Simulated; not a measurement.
Theta Al₂O₃ (model structure), treated with PBEsol (plane waves, PAW).

Settings: plane-wave cutoff 500 eV, 12×12×6 k mesh (along the axes of the cell as run), gaussian smearing 0.02 eV, scalar-relativistic PAW data made under PBE.

Cell (relaxed at this level):

```cif
data_Al4O6
_chemical_formula_sum 'Al4 O6'
_space_group_name_H-M_alt 'P 1'
_space_group_IT_number 1
_cell_length_a 6.08358
_cell_length_b 6.08358
_cell_length_c 5.63549
_cell_angle_alpha 76.348
_cell_angle_beta 103.652
_cell_angle_gamma 152.234
loop_
_space_group_symop_operation_xyz
  'x, y, z'
loop_
_atom_site_label
_atom_site_type_symbol
_atom_site_fract_x
_atom_site_fract_y
_atom_site_fract_z
_atom_site_occupancy
Al1 Al 0.90914 0.09086 0.20366 1
Al2 Al 0.09086 0.90914 0.79634 1
Al3 Al 0.34200 0.65800 0.68259 1
Al4 Al 0.65800 0.34200 0.31741 1
O1 O 0.83834 0.16166 0.89026 1
O2 O 0.16166 0.83834 0.10974 1
O3 O 0.82674 0.17326 0.43412 1
O4 O 0.17326 0.82674 0.56588 1
O5 O 0.50496 0.49504 0.74316 1
O6 O 0.49504 0.50496 0.25684 1
```

Task: Predict the band gap.

Result: 
* **band gap**: 4.54 eV (on the SCF k mesh)

Note: the relaxation could raise the start's symmetry but not lower it, so the cell can be a saddle point.

Static lattice: no zero-point or thermal effects.

A model structure was made by putting elements into a prototype or built by hand; it is no filed structure, need not be a known phase, and can be a saddle point held by its symmetry.

The program is a first-principles code.
